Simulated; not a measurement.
## A computed series for Be: response to strain

The reference is Be in the hcp (Mg type) structure (space group P6_3/mmc, No. 194; a = 2.263 Å, c = 3.566 Å; relaxed with 0.1 eV smearing).

Strains are applied to the cell and any free atomic positions relax.

Method: PBE (plane waves to 420 eV, PAW, spin-orbit coupling left out).

Candidates:
(a) isotropic strain −2.00 %
(b) isotropic strain +3.00 %
(c) isotropic strain −1.50 %
(d) isotropic strain −0.50 %

Notes on the quantities. energy relative to the base: free energy F.

### Question
Order them by energy relative to the base, lowest first.

### Answer
(d) isotropic strain −0.50 % (+0.7 meV/atom), (c) isotropic strain −1.50 % (+6.4 meV/atom), (a) isotropic strain −2.00 % (+11 meV/atom), (b) isotropic strain +3.00 % (+23 meV/atom)

No phonon test of stability was made.

The program is a first-principles code.
